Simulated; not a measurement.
# MgB2: response to strain

The parent structure is MgB2 (space group P6/mmm, No. 191; a = 3.0687 Å, c = 3.5118 Å; relaxed with 0.1 eV smearing).

Strains are applied to the cell and any free atomic positions relax.

Level of theory: r2SCAN (PAW, scalar-relativistic without spin-orbit coupling).

Notes on the quantities. energy relative to the base: free energy F.

```csv
isotropic strain (%),energy relative to the base (meV/atom)
-5.37,140.2
-1.45,?
0,0.0
1.84,13.6
4.79,85.5
```

**Question.** Fit ΔE = Aε² + Bε³ (ε in %) to the rows shown and predict the withheld row.

**Answer.** Least squares on the printed values gives A = 4.26 and B = -0.11 meV/atom (largest residual 0.1 meV/atom); this predicts 9.3 meV/atom, and the run gives 9.2 meV/atom, in agreement.

No phonon test of stability was made. The final runs are not spin-polarised.
